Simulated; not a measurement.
## A computed series for C: pressure series

Take C in the diamond structure (space group Fd-3m, No. 227; a = 3.560 Å) as the base.

Cell and atoms are relaxed at each pressure.

Computed with r2SCAN, no spin-orbit coupling.

Notes on the quantities. hole mass: degenerate bands, along [100]; enthalpy: H = E + PV relative to the base's energy.

| case | band gap | density | hole mass | enthalpy |
|---|---|---|---|---|
| base | 4.36 eV | 3.54 g/cm³ | 0.28, 0.28, 0.47 mₑ (at Γ) | – |
| pressure −2 GPa | … | 3.52 g/cm³ | 0.28, 0.28, 0.47 mₑ (at Γ) | -0.07 eV/atom |
| pressure −1 GPa | 4.36 eV | 3.53 g/cm³ | 0.28, 0.28, 0.47 mₑ (at Γ) | -0.04 eV/atom |
| pressure 0.3 GPa | 4.36 eV | 3.54 g/cm³ | 0.28, 0.28, 0.47 mₑ (at Γ) | +0.01 eV/atom |
| pressure 0.7 GPa | 4.37 eV | 3.54 g/cm³ | 0.28, 0.28, 0.47 mₑ (at Γ) | +0.02 eV/atom |
| pressure 1.5 GPa | 4.37 eV | 3.55 g/cm³ | 0.28, 0.28, 0.47 mₑ (at Γ) | +0.05 eV/atom |
| pressure 3 GPa | … | 3.56 g/cm³ | 0.28, 0.28, 0.47 mₑ (at Γ) | +0.11 eV/atom |
| pressure 5 GPa | 4.39 eV | 3.57 g/cm³ | 0.27, 0.27, 0.48 mₑ (at Γ) | +0.18 eV/atom |
| pressure 7.5 GPa | … | … | 0.27, 0.27, 0.48 mₑ (at Γ) | +0.26 eV/atom |
| pressure 10 GPa | 4.41 eV | 3.61 g/cm³ | 0.27, 0.27, 0.48 mₑ (at Γ) | +0.35 eV/atom |

Q: Complete the table.

A: 
- pressure −2 GPa, band gap: 4.35 eV
- pressure 3 GPa, band gap: 4.38 eV
- pressure 7.5 GPa, band gap: 4.40 eV
- pressure 7.5 GPa, density: 3.59 g/cm³

Load acts through the strain it causes; cell and atoms are relaxed under it. Effective masses come from finite differences of ±0.01 Å⁻¹. No phonon test of stability was made. Competing high-pressure phases were not computed.
